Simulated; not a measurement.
Consider a periodic stack without vacuum, WC-type MoN (0 0 1) on silicon (1 1 1) (film strained to the substrate, started from cuts of the bulks and a machine-learned relaxation; slabs Si40 and Mo28N21, which can lie off the formulas): substrate slab Si40, film Mo28N21, surface cells [[0, -2], [2, -2]] and [[-2, 1], [-3, -2]], film strained by +1.8 and +1.8 %, outermost planes Si/Si and Mo/Mo as cut, which need not be the usual terminations and can put a slab off its formula. Its start:

```yaml
crystal:
  lattice:
    - [7.73575, 0.00000, 0.00583]
    - [3.86787, 6.69935, -0.01214]
    - [4.37165, 3.01007, 25.35074]
  atoms:
    - { symbol: Si, position: [0.61302, 0.92817, 0.05125] }
    - { symbol: Si, position: [0.05903, 0.92161, 0.07680] }
    - { symbol: Si, position: [0.52918, 0.47891, 0.05115] }
    - { symbol: Si, position: [0.06144, 0.39380, 0.05079] }
    - { symbol: Si, position: [0.86799, 0.23536, 0.03658] }
    - { symbol: Si, position: [0.40359, 0.27155, 0.04227] }
    - { symbol: Si, position: [0.98115, 0.73444, 0.03674] }
    - { symbol: Si, position: [0.36949, 0.84830, 0.03692] }
    - { symbol: Si, position: [0.18598, 0.53490, 0.18645] }
    - { symbol: Si, position: [0.68687, 0.54419, 0.18395] }
    - { symbol: Si, position: [0.19260, 0.04482, 0.18714] }
    - { symbol: Si, position: [0.67606, 0.05185, 0.18710] }
    - { symbol: Si, position: [0.53974, 0.88946, 0.15123] }
    - { symbol: Si, position: [0.02526, 0.88586, 0.16696] }
    - { symbol: Si, position: [0.52580, 0.40114, 0.15090] }
    - { symbol: Si, position: [0.02843, 0.38639, 0.15061] }
    - { symbol: Si, position: [0.80670, 0.15738, 0.31204] }
    - { symbol: Si, position: [0.30673, 0.15811, 0.31223] }
    - { symbol: Si, position: [0.80891, 0.65521, 0.31065] }
    - { symbol: Si, position: [0.30668, 0.65549, 0.31077] }
    - { symbol: Si, position: [0.15251, 0.50078, 0.27973] }
    - { symbol: Si, position: [0.65193, 0.50317, 0.27919] }
    - { symbol: Si, position: [0.15257, 0.00445, 0.28087] }
    - { symbol: Si, position: [0.64942, 0.00518, 0.28079] }
    - { symbol: Si, position: [0.43325, 0.77312, 0.42652] }
    - { symbol: Si, position: [0.92019, 0.77071, 0.43920] }
    - { symbol: Si, position: [0.43056, 0.27397, 0.43987] }
    - { symbol: Si, position: [0.93273, 0.26096, 0.43947] }
    - { symbol: Si, position: [0.77247, 0.11619, 0.40694] }
    - { symbol: Si, position: [0.27306, 0.12380, 0.40540] }
    - { symbol: Si, position: [0.78108, 0.60972, 0.40427] }
    - { symbol: Si, position: [0.26743, 0.61588, 0.40448] }
    - { symbol: Si, position: [0.05068, 0.38808, 0.55637] }
    - { symbol: Si, position: [0.58894, 0.41761, 0.55562] }
    - { symbol: Si, position: [0.07866, 0.82165, 0.55514] }
    - { symbol: Si, position: [0.48225, 0.92596, 0.55535] }
    - { symbol: Si, position: [0.39651, 0.73768, 0.51690] }
    - { symbol: Si, position: [0.84638, 0.73127, 0.53935] }
    - { symbol: Si, position: [0.39331, 0.26718, 0.53969] }
    - { symbol: Si, position: [0.92938, 0.18702, 0.53931] }
    - { symbol: Mo, position: [0.91853, 0.99231, 0.63436] }
    - { symbol: Mo, position: [0.65970, 0.82096, 0.63454] }
    - { symbol: Mo, position: [0.07604, 0.54985, 0.62898] }
    - { symbol: Mo, position: [0.35925, 0.69271, 0.62329] }
    - { symbol: Mo, position: [0.78020, 0.40850, 0.62925] }
    - { symbol: Mo, position: [0.48843, 0.25051, 0.63490] }
    - { symbol: Mo, position: [0.21737, 0.11190, 0.62937] }
    - { symbol: Mo, position: [0.89355, 0.92442, 0.74326] }
    - { symbol: Mo, position: [0.59985, 0.78009, 0.74330] }
    - { symbol: Mo, position: [0.03511, 0.49725, 0.74023] }
    - { symbol: Mo, position: [0.31777, 0.64228, 0.73971] }
    - { symbol: Mo, position: [0.74644, 0.35771, 0.74061] }
    - { symbol: Mo, position: [0.45762, 0.21589, 0.74368] }
    - { symbol: Mo, position: [0.17408, 0.06983, 0.74123] }
    - { symbol: N, position: [0.87341, 0.75870, 0.68600] }
    - { symbol: N, position: [0.57328, 0.61878, 0.68332] }
    - { symbol: N, position: [0.00455, 0.33250, 0.68546] }
    - { symbol: N, position: [0.29050, 0.47911, 0.68356] }
    - { symbol: N, position: [0.70941, 0.19976, 0.68650] }
    - { symbol: N, position: [0.43087, 0.03634, 0.68656] }
    - { symbol: N, position: [0.15134, 0.90121, 0.68332] }
    - { symbol: Mo, position: [0.85378, 0.88319, 0.84991] }
    - { symbol: Mo, position: [0.55904, 0.73881, 0.84991] }
    - { symbol: Mo, position: [0.99744, 0.44454, 0.84958] }
    - { symbol: Mo, position: [0.27655, 0.59441, 0.85228] }
    - { symbol: Mo, position: [0.71041, 0.30697, 0.85230] }
    - { symbol: Mo, position: [0.42192, 0.16127, 0.85230] }
    - { symbol: Mo, position: [0.13508, 0.02005, 0.85504] }
    - { symbol: N, position: [0.82184, 0.71221, 0.79645] }
    - { symbol: N, position: [0.53394, 0.56799, 0.79697] }
    - { symbol: N, position: [0.96526, 0.28213, 0.79639] }
    - { symbol: N, position: [0.25203, 0.42679, 0.79698] }
    - { symbol: N, position: [0.67969, 0.14260, 0.79684] }
    - { symbol: N, position: [0.39124, 0.99969, 0.79664] }
    - { symbol: N, position: [0.11093, 0.85425, 0.79667] }
    - { symbol: Mo, position: [0.79940, 0.83352, 0.95884] }
    - { symbol: Mo, position: [0.53911, 0.67424, 0.95880] }
    - { symbol: Mo, position: [0.95875, 0.41404, 0.95845] }
    - { symbol: Mo, position: [0.23636, 0.53401, 0.96477] }
    - { symbol: Mo, position: [0.65981, 0.26866, 0.96492] }
    - { symbol: Mo, position: [0.39464, 0.11121, 0.96515] }
    - { symbol: Mo, position: [0.09612, 0.96889, 0.96920] }
    - { symbol: N, position: [0.78442, 0.66483, 0.90457] }
    - { symbol: N, position: [0.49385, 0.51723, 0.90815] }
    - { symbol: N, position: [0.93243, 0.22903, 0.91015] }
    - { symbol: N, position: [0.21921, 0.37269, 0.90804] }
    - { symbol: N, position: [0.63761, 0.09865, 0.90826] }
    - { symbol: N, position: [0.34949, 0.94545, 0.91029] }
    - { symbol: N, position: [0.06557, 0.81231, 0.91022] }
```

The start was prepared with a machine-learned potential, and the result is one local minimum, with the in-plane cell held and forces under 0.04 eV/Å; the film can end far from its bulk form.

The numbers are results of PBE (plane waves to 420 eV, PAW), not measurements. Spin–orbit coupling is left out; the runs are not spin-polarised; PBE gaps are too small against experiment. Its k-point mesh 4×4×1, Fermi–Dirac width 0.05 eV.

Q: Predict the relaxed interface.

A: interface area: 51.8 Å²
period: 25.00 Å
heights between the nearest atoms of the two slabs at the two interfaces: 1.83 and 1.77 Å
Mo–Si contacts across the interfaces within 1.22 times the sum of covalent radii: 36, mean 2.57 Å
